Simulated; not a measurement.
Consider a (001) superlattice of 14 layers of MgSe and 4 of CdS (both in the rock salt type), in-plane lattice that of BaO; the cell holds Mg14Se14Cd4S4 (CdS held in this type, which need not be the stable form).

These are PBE (plane waves to 420 eV, PAW) values and carry that method's errors. Spin–orbit coupling is left out; PBE gaps are too small against experiment. Its k-point mesh 8×8×1, Fermi–Dirac width 0.01 eV.

Task: Predict its period and gap.

Result: period: 49.17 Å
in-plane lattice vector: 3.941 Å
strain of bulk MgSe held on this lattice, in plane and along the normal: +1.20 %, then -0.70 %
strain of bulk CdS held on this lattice, in plane and along the normal: +1.43 %, then -1.15 %
PBE gap of the superlattice over the mesh and listed points off it: 0.44 eV
band offsets: not given, since the middle of a layer isn't like its bulk (the averaged potential bends, or planes rumple or pair)
